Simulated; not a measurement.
Ge_Al in fcc Al (start: the Al site; 108-site cell, 4×4×4 shifted sampling), host crystal and elements as references (Δμ(Al) = 0.00 eV, Δμ(Ge) = 0.00 eV; Ge taken from its element, since no compound that bounds it was computed at this level; only phases computed here count, gases as isolated molecules at 0 K). Method: PBE, PAW (plane waves to 420 eV). In charge state 0 (not spin-polarised) the formation energy is 0.39 eV. The crystal has 6.06 × 10^22 Al sites per cm³.

Task: Estimate the formal equilibrium concentration at 1300 K in the dilute limit, leaving out vibrational entropy and degeneracy. (Real aluminium is molten at this temperature, so the solid is a hypothetical one here.)

Result: kT = 0.1120 eV; c = N exp(−E_f / kT) = 6.06 × 10^22 × exp(−3.5) ≈ 2 × 10^21 cm^-3. An error of 0.2 eV in E_f moves this by a factor of 6.
